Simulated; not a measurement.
Consider Hf$_{2}$S (space group P6_3/mmc, No. 194; a = 3.345 Å, c = 11.671 Å; relaxed with PBEsol from a computed database's cell, its experimental status unchecked).

The change: Pd takes the place of S on all its sites, then cell and atoms are relaxed.

Levels (PAW): PBEsol (420 eV, scalar-relativistic without spin-orbit coupling); PBEsol+SOC (420 eV, noncollinear with spin-orbit coupling).

The geometry is relaxed with PBEsol.

```
Quantity          Result
---------------  -------
PBEsol pressure  0.0 GPa
```

With PBEsol+SOC at the same geometry, the pressure goes from zero to -0.4 GPa.

Single points use the geometry relaxed with PBEsol. The spin-orbit shifts are approximate. Stability against distortions was not tested. As relaxed here, Hf2Pd is a hypothetical phase, not in the database extracts checked. The runs without spin-orbit coupling are not spin-polarised. Hf2Pd changed shape or symmetry markedly on relaxing and may have left the parent's structure type.
